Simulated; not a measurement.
Start from NaI in the rock salt structure (space group Fm-3m, No. 225).

```
NaI
1.0
    0.00000     3.20105     3.20105
    3.20105     0.00000     3.20105
    3.20105     3.20105     0.00000
Na I
1 1
Direct
  0.00000   0.00000   0.00000
  0.50000   0.50000   0.50000
```

Cartesian axes are those of the cell as printed.

Method: PBEsol (plane waves to 420 eV, PAW, no spin-orbit coupling).

Strains are applied to the cell and any free atomic positions relax; under biaxial strain the out-of-plane vector relaxes too.

One change was made to it. Results:

| quantity | base | after |
|---|---|---|
| valence-band top at Γ (three highest levels, from the VBM) | 0.00, 0.00, 0.00 eV | 0.00, -0.11, -0.11 eV |
| energy relative to the base (free energy F) | 0 meV/atom | +0.8 meV/atom |
| band gap | 3.60 eV | 3.49 eV |

Question: Which of these changes matches the shifts?
A) biaxial strain −2.50 %, plane normal [111], relaxed out of plane
B) biaxial strain +1.25 %, plane normal [111], relaxed out of plane
C) biaxial strain +0.42 %, plane normal [111], relaxed out of plane

Answer: B, biaxial strain +1.25 %, plane normal [111], relaxed out of plane. For comparison, the band gap in the other runs: biaxial strain +0.42 %, plane normal [111], relaxed out of plane gives 3.56 eV; biaxial strain −2.50 %, plane normal [111], relaxed out of plane gives 3.57 eV.

With I present, leaving out spin-orbit coupling can change the band edges. No phonon test of stability was made.

The program is a quantum-chemistry and plane-wave code.
